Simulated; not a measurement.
**PBE against r2SCAN: CdS, Cd → Hg**

Take CdS in the zinc blende structure (space group F-43m, No. 216; a = 5.9266 Å) as the base.

(Cell as relaxed with PBE.)

Levels (PAW): PBE (420 eV, no spin-orbit coupling); r2SCAN (500 eV, no spin-orbit coupling).

Each level relaxes its own structure.

| base | PBE | r2SCAN |
|---|---|---|
| volume per atom | 26.02 Å³ | 25.38 Å³ |
| lattice parameter a | 592.7 pm | 587.8 pm |
| band gap | 1.04 eV | 1.54 eV |

It is then changed as follows: Hg takes the place of Cd on all its sites; the structure is relaxed again.

```
quantity                            PBE    r2SCAN
-----------------------------  --------  --------
shortest interatomic distance  259.4 pm  256.7 pm
band gap                           zero      zero
```

PBE's shortest interatomic distance lies 2.7 pm above r2SCAN's (1.1 %); the two agree on the band gap. Neither level is exact; r2SCAN is the comparison here, not a measurement.

Spin-orbit coupling, missing from the scalar runs, can matter with Hg. Whether these cells are dynamically stable was not tested. All final runs are without spin polarisation. A zero or small gap of HgS can be the functional's error rather than a property of the material.
